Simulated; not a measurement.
Results of LDA (PAW) for FeB (Cmcm, No. 63; start mp-1007881; another space group than a measured phase of this formula).

Numerical settings: plane-wave cutoff 500 eV, 14×14×14 k mesh, Fermi–Dirac smearing 0.05 eV, spin-polarised start, scalar-relativistic PAW data made under PBE.

Cell (relaxed at this level):

Space group Cmcm (No. 63); a = 2.752 Å, b = 7.269 Å, c = 2.995 Å, α = 90.00°, β = 90.00°, γ = 90.00°

```csv
atom,site,symmetry,x,y,z
Fe,4c,m2m,0.0000,0.1402,0.7500
B,4c,m2m,0.0000,0.5724,0.2500
```
(The calculation used a cell of 4 atoms; values per cell refer to that cell.)

### Question
Predict the magnetic moment (largest site, within a sphere).

### Answer

- magnetic moment (largest site, within a sphere): 0.90 μB

The run finds no gap.

Note: the magnetic order was assumed, not searched for or taken from measurement; the relaxation could not lower the start's symmetry, so the cell can be a saddle point above a distorted one.

Moments are spin moments.

The computed numbers hold no vibrational or temperature effects.

Cost on a shared machine: roughly 6 core-minutes.

A start named mp-… is a Materials Project structure, which can be a computed phase never made.
